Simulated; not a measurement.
Cost and result by functional for the adsorption energy of Cl on the 1x1 (101) surface of anatase TiO2 (cut with top plane O), one in a 2x1 cell, started at the site 'bridge O-O (span 2.8 Å)', in the program (plane waves, PAW). Single points on the PBE structure, on one kind of machine; costs are rough ratios of the slab run's core time (references not counted) to the cheapest single point. r2SCAN's cost holds its higher cutoff (500 against 420 eV). Differences are taken against r2SCAN for comparison alone: no measured value is at hand, so the table doesn't rank accuracy. The points keep PBE's geometry, so the relaxation of a polaron and the settling of charge on one site are left out.

Model: 37-atom slab, 9.4 Å thick at the start under the adsorbate (thin: gaps and levels are the slab's own), 3x4x1 mesh, Fermi-Dirac 0.01 eV, dipole correction, 14 atoms held, the rest relaxed; no symmetry held; spin-polarised, ending with about 1.0 μB a cell; orders that need a larger cell were not tried, no spin-orbit, no U, no dispersion correction. At the end it is bonded to Ti. In PBE it is, or lies within 0.03 eV of, the lowest of the starts that converged. These notes are the PBE run's. r2SCAN: The program's check for a lower electronic state was not made. Adsorption energies are against ½ Cl2(g). A negative adsorption energy means that the adsorbate is more stable on the surface than in its reference.

```tsv
functional	relative cost	adsorption energy (eV)	less r2SCAN (eV)
RPBE	1	1.05	0.31
r2SCAN	2	0.74	0.00
PBE (the relaxed run's value)	–	0.92	0.18
```

The values span 0.31 eV, while the single points' costs differ by a factor of roughly 2. Differences are of unrounded values.

The program is a first-principles code.
